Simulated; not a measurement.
# K3Sb: stress against strain

K3Sb (P6_3/mmc, 41.814 Å³/atom and stress up to 0.01 GPa in the relaxed cell, c along z) under a strain ε along c (axis z), the other axes held. PBEsol in a plane-wave DFT program (PAW, default set), 420 eV, 9×9×5 Γ-centred mesh, Fermi-Dirac smearing 0.05 eV; ions are relaxed, or left where forces stay under 0.02 eV/Å, within the symmetry of each cell. Stress is positive for a compressed cell.

Here s stands for strain and y for stress zz.

```csv
strain (%),stress zz (GPa)
-1.50,0.46
-0.75,0.23
0.00,0.00
0.75,-0.21
1.50,-0.40
3.00,?
```

The 5 complete rows are fitted with a straight line, y against s. Means: s 0, y 0.016. About the means, the sum of products is -1.6200 and the sum of squares of s is 5.6250; the slope is their ratio. Least squares gives y = 0.016 - 0.2880·s. Residuals (row less fit): 0.012, -0.002, -0.016, -0.010, 0.016; standard error 0.016 (degrees of freedom: 3). The slope gives the elastic constant C33 = 28.8 ± 0.7 GPa (± standard error of the fit, which holds the terms cut off).

Task: What does the fit predict for y at s = 3.00, and how far is the calculated value from it?

Result: y = 0.016 - 0.2880 × 3.00 = -0.848 GPa. The calculation gives -0.76 GPa, 0.088 GPa above the prediction (7.2 % of the range of y in the table). The row lies outside the fitted rows, so this is an extrapolation. From the scatter of the fitted rows alone, a prediction at this place has a standard error of 0.027 GPa, so the miss is 3.3 times that.

A polynomial of degree 2 through the 8 other runs of the series gives -0.76 there, so most of the miss is curvature that the fit leaves out. The start is a measured cell from the literature; how it stands against other phases or cation orders wasn't checked. Spin-orbit coupling is left out, which can shift these values for the heavy elements here. Rows are the converged runs of the series near zero and its far end; series whose fitted rows scatter by over a few per cent of the range, as at a crossing or softening among them, aren't shown in this form, nor equations of state whose B0' disagrees with the runs' pressures. Most that stay on the fit to the last digits aren't either.
